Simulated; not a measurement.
Start of a relaxation of (Ga,In)As alloy cell Ga3InAs4 (zinc blende start), prepared with a machine-learned potential:

```yaml
crystal:
  lattice:
    - [-0.00031, 5.87428, 5.87348]
    - [5.87428, -0.00031, 5.87348]
    - [5.87398, 5.87398, 0.00000]
  atoms:
    - { symbol: Ga, position: [0.99674, 0.00268, 0.00029] }
    - { symbol: Ga, position: [0.99674, 0.00268, 0.50029] }
    - { symbol: In, position: [0.99821, 0.49821, 0.00179] }
    - { symbol: In, position: [0.99821, 0.49821, 0.50179] }
    - { symbol: Ga, position: [0.50101, 0.00101, 0.99899] }
    - { symbol: Ga, position: [0.50101, 0.00101, 0.49899] }
    - { symbol: Ga, position: [0.50268, 0.49674, 0.00029] }
    - { symbol: Ga, position: [0.50268, 0.49674, 0.50029] }
    - { symbol: As, position: [0.13138, 0.10706, 0.13078] }
    - { symbol: As, position: [0.13138, 0.10706, 0.63078] }
    - { symbol: As, position: [0.13784, 0.63784, 0.11216] }
    - { symbol: As, position: [0.13784, 0.63784, 0.61216] }
    - { symbol: As, position: [0.62508, 0.12508, 0.12492] }
    - { symbol: As, position: [0.62508, 0.12508, 0.62492] }
    - { symbol: As, position: [0.60706, 0.63138, 0.13078] }
    - { symbol: As, position: [0.60706, 0.63138, 0.63078] }
```

Level of theory: PBE (plane waves to 420 eV, PAW). Spin–orbit coupling is left out. Its k-point mesh 4×4×4, Fermi–Dirac width 0.01 eV.

Held fixed: nothing of the cell; free forces relaxed under 0.03 eV/Å.

### Question
What does it relax into, and how much energy is released?

### Answer
The energy falls by 0.045 eV, and the end has space group Amm2, which the start had and the run cannot lower.

```yaml
crystal:
  lattice:
    - [-0.00404, 5.85789, 5.87226]
    - [5.85789, -0.00404, 5.87226]
    - [5.85385, 5.85385, 0.00000]
  atoms:
    - { symbol: Ga, position: [0.99980, 0.00035, 0.99992] }
    - { symbol: Ga, position: [0.99980, 0.00035, 0.49992] }
    - { symbol: In, position: [0.99952, 0.49952, 0.00048] }
    - { symbol: In, position: [0.99952, 0.49952, 0.50048] }
    - { symbol: Ga, position: [0.49949, 0.99949, 0.00051] }
    - { symbol: Ga, position: [0.49949, 0.99949, 0.50051] }
    - { symbol: Ga, position: [0.50035, 0.49980, 0.99992] }
    - { symbol: Ga, position: [0.50035, 0.49980, 0.49992] }
    - { symbol: As, position: [0.12954, 0.11102, 0.12972] }
    - { symbol: As, position: [0.12954, 0.11102, 0.62972] }
    - { symbol: As, position: [0.13536, 0.63536, 0.11464] }
    - { symbol: As, position: [0.13536, 0.63536, 0.61464] }
    - { symbol: As, position: [0.62492, 0.12492, 0.12508] }
    - { symbol: As, position: [0.62492, 0.12492, 0.62508] }
    - { symbol: As, position: [0.61102, 0.62954, 0.12972] }
    - { symbol: As, position: [0.61102, 0.62954, 0.62972] }
```
